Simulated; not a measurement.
**Input and output of a self-consistent single point for a (111) slab of Na2S (cut from a parent of space group no. 225; 9 atoms in the cell) (unnamed code)**

Computed with PBE (plane waves, PAW; the unnamed code).

Input as run:

Unnamed-code input:
```yaml
# Na2S
crystal:
  lattice:
    - [4.61060500, 0.00000000, 0.00000000]
    - [2.30530200, 3.99290100, 0.00000000]
    - [0.00000000, 0.00000000, 23.41138400]
  atoms:
    - { symbol: Na, position: [0.00000000, 0.00000000, 0.29900000] }
    - { symbol: Na, position: [0.66666700, 0.66666700, 0.37940000] }
    - { symbol: Na, position: [0.33333300, 0.33333300, 0.45980100] }
    - { symbol: Na, position: [0.00000000, 0.00000000, 0.54019900] }
    - { symbol: Na, position: [0.66666700, 0.66666700, 0.62060000] }
    - { symbol: Na, position: [0.33333300, 0.33333300, 0.70100000] }
    - { symbol: S, position: [0.33333300, 0.33333300, 0.33920300] }
    - { symbol: S, position: [0.66666700, 0.66666700, 0.50000000] }
    - { symbol: S, position: [0.00000000, 0.00000000, 0.66079700] }
basis:
  ecutwfc: 30.9 Ry
kpoints:
  mp_grid: { grid: [6, 6, 1] }
hamiltonian:
  xc: pbe
  pseudopotentials: { kind: paw }
scf:
  occupations: { method: fermi_dirac, width: 0.0015 Ry }
output:
  forces: true
  eigenvalues: true
  stress: true
```

The program printed (abridged):

```
WARN the atoms were moved onto the symmetric positions of the space group found under crystal.symmetry.tolerance 1.0e-5 (fractional …
WARN dft: RAYON_NUM_THREADS=1 ignored (pool sized by the plan → 1); use --threads N
Pseudopotentials: kind: paw
Pseudopotential: Na, paw, valence charge 9
Pseudopotential: S, paw, valence charge 6
Crystal: 9 atoms, lattice volume = 430.996 Å³
Basis set: ecut = 420.4159175005146 eV, 8449 PW (Γ), exchange–correlation on 64×64×320 points (8 copies of the dense FFT grid, shifted against one another)
Bands: 45, of which v1, the nominal top of the filled ones, is band 36 counted from 1 (35 counted from 0)
Symmetry: 12 space group operations
Space group: P-3m1 (ITA 164), of the structure as read, at distance tolerance 7.6e-5 Å
k-points: 7 of 36
Initial density: superposition of atomic densities (neutral atoms: chi_scale 0, normalization atom), corrected by the library's trained network
Initial wavefunctions: pseudopotential atomic-orbital guess
Eigensolver: davidson
Functional: x = pbe(κ = 0.804, μ = 0.2195149727645171), c = pbe(β = 0.06672455060314922)
SCF iter   1: F=—  HF=-11633.843328 eV  |F-HF|=—  |Δ(HF+E_count)|=         —  Δρ=7.86e-4  dr2=8.19e-3  ethr=1.77e-3  ⟨swp⟩=8.4  Hψ=1435  notcnv=0
all-band conjugate gradients solve this SCF's bands
preconditioner: auto → Resta (q_TF=auto, 2.025 Å⁻¹)
SCF iter   2: F=—  HF=-11633.838507 eV  |F-HF|=—  |Δ(HF+E_count)|=   4.82e-3  Δρ=2.63e-4  dr2=5.38e-4  ethr=1.14e-5  ⟨swp⟩=3.1  Hψ=572  notcnv=0  defer=25
SCF iter   3: F=—  HF=-11633.838693 eV  |F-HF|=—  |Δ(HF+E_count)|=   1.86e-4  Δρ=1.15e-4  dr2=1.54e-4  ethr=7.47e-7  ⟨swp⟩=2.3  Hψ=417  notcnv=0  defer=25
SCF iter   4: F=—  HF=-11633.838777 eV  |F-HF|=—  |Δ(HF+E_count)|=   8.43e-5  Δρ=2.73e-5  dr2=6.26e-6  ethr=2.15e-7  ⟨swp⟩=2.7  Hψ=410  notcnv=0  defer=25
SCF iter   5: F=—  HF=-11633.838692 eV  |F-HF|=—  |Δ(HF+E_count)|=   8.52e-5  Δρ=9.17e-6  dr2=4.76e-7  ethr=8.70e-9  ⟨swp⟩=2.0  Hψ=573  notcnv=0  defer=25
SCF iter   6: F=-11633.838693 eV  HF=-11633.838693 eV  |F-HF|=4.57e-8  |Δ(HF+E_count)|=   3.68e-7  Δρ=2.97e-6  dr2=6.86e-8  ethr=1.39e-10  ⟨swp⟩=11.7  Hψ=1387  notcnv=0
SCF 1 converged in 6 iterations: F = -11633.838693 eV  dr2 = 6.86e-8
SCF converged after 6 iterations
Free energy (F): -11633.838693 eV
Harris-Foulkes:  -11633.838693 eV  (|F-HF|=4.57e-8)
Internal energy: -11633.838693 eV  (E = F + TS)
E sigma→0 (E₀):  -11633.838693 eV
Fermi energy:    0.259237 eV
--- Per-component energies (eV) ---
  E_band       = -1547.559716
  E_kinetic    = 1047.209577
  E_local      = -36086.664483  (includes V_loc(G=0)·N_el)
  E_nonlocal   = 775.894249
  E_hartree    = 16768.117058
  E_xc         = -528.478277
  E_vxc        = -567.023201  (∫ρ·V_xc dr)
  E_paw        = -3379.579348  (= ΣΔE_a)
  E_vpaw       = -253.189672  (= ΣTr[D̂ρ^β])
  E_aug_tail   = -0.000148  (compensation charges beyond the density's cutoff)
  E_ewald      = 9769.662679
  E_smearing   = -0.000000  (= −TS)
  E_closure    = 0.000000  (closes the sum)
  Σ components = -11633.838693   (vs F -11633.838693, Δ=0.00e0)
--- Forces (eV/Å), atoms counted from 1 ---
  atom   1  Na     0.00000000     0.00000000     0.14150826
  atom   2  Na    -0.00000000     0.00000000     0.03214726
  atom   3  Na     0.00000000     0.00000000     0.00660029
  atom   4  Na    -0.00000000    -0.00000000    -0.00660029
  atom   5  Na     0.00000000     0.00000000    -0.03214726
  atom   6  Na    -0.00000000    -0.00000000    -0.14150826
  atom   7  S     -0.00000000    -0.00000000    -0.25394347
  atom   8  S     -0.00000000    -0.00000000     0.00000000
  atom   9  S      0.00000000     0.00000000     0.25394347
  max |Σ_I F_I| component: 5.55e-17 eV/Å
--- Stress (GPa, compression-positive) ---
       -0.240490       0.000000      -0.000000
       -0.000000      -0.240490       0.000000
       -0.000000       0.000000       0.143809
  P = ⅓ Tr σ = -0.1124 GPa (-1.124 kbar)
  The stress holds the Pulay correction. Without it, at fixed plane waves, as pw.x and ABINIT print it: P = -0.1141 GPa
--- Band table (eV; the first three rows and the last of 7) ---
  k-point 0: bands = ["-51.8336", "-51.8336", "-51.1714", "-51.1713", "-51.1383", "-51.1322", "-23.8059", "-23.8059", "-23.7252", "-23.7252", "-23.7252", "-23.7252", "-23.1038", "-23.1027", "-23.1027", "-23.1023", "-23.0999", "-23.0999", "-23.0732", [...]
  k-point 1: bands = ["-51.8336", "-51.8336", "-51.1713", "-51.1713", "-51.1380", "-51.1326", "-23.8059", "-23.8059", "-23.7264", "-23.7264", "-23.7255", "-23.7255", "-23.1077", "-23.1052", "-23.1043", "-23.1033", "-23.1020", "-23.1004", "-23.0712", [...]
  k-point 2: bands = ["-51.8336", "-51.8336", "-51.1712", "-51.1712", "-51.1372", "-51.1336", "-23.8057", "-23.8057", "-23.7288", "-23.7288", "-23.7261", "-23.7261", "-23.1160", "-23.1088", "-23.1073", "-23.1062", "-23.1043", "-23.1015", "-23.0698", [...]
  k-point 6: bands = ["-51.8336", "-51.8336", "-51.1711", "-51.1711", "-51.1355", "-51.1355", "-23.8056", "-23.8056", "-23.7294", "-23.7294", "-23.7278", "-23.7278", "-23.1170", "-23.1136", "-23.1136", "-23.1056", "-23.1056", "-23.1044", "-23.0693", [...]
```

The run converged in 6 iterations.

The starting cell has typed, rounded lattice constants, without a prior relaxation at this level. The slab is cut from that crystal, and its faces are unrelaxed. Its lattice was rescaled by up to half a per cent. Spin polarisation is off, though cut faces can carry moments; a gap of a slab can lie between surface states.
